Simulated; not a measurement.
Data:

```yaml
crystal:
  lattice:
    - [0.00000, 2.90723, 2.97419]
    - [2.90723, 0.00000, 2.97419]
    - [2.90723, 2.90723, 0.00000]
  atoms:
    - { symbol: In, position: [0.00000, 0.00000, 0.00000] }
    - { symbol: P, position: [0.25000, 0.25000, 0.25000] }
```

Computed with PBE with spin-orbit coupling, rigid bands (plane waves, PAW). Condition of this run: biaxial stress in (001) of 1 GPa (compression positive) (the target of the relaxation). Cell: cell and atoms relaxed with PBEsol, then loaded as said.

Task: Predict the electron conductivity mass (n e² τ/σ) at 300 K, by direction if it differs.

Result: 0.066 (x), 0.066 (y), 0.072 (z) mₑ.

Task: What conductivity effective mass do dilute holes have at 300 K?

Result: 0.44 (x), 0.44 (y), 0.60 (z) mₑ.

Task: And the band gap?

Result: 0.66 eV at this level; semilocal functionals usually fall short of the measured gap.

Rigid bands, one relaxation time for all states, no polarons. Geometry: cell and atoms relaxed with PBEsol.
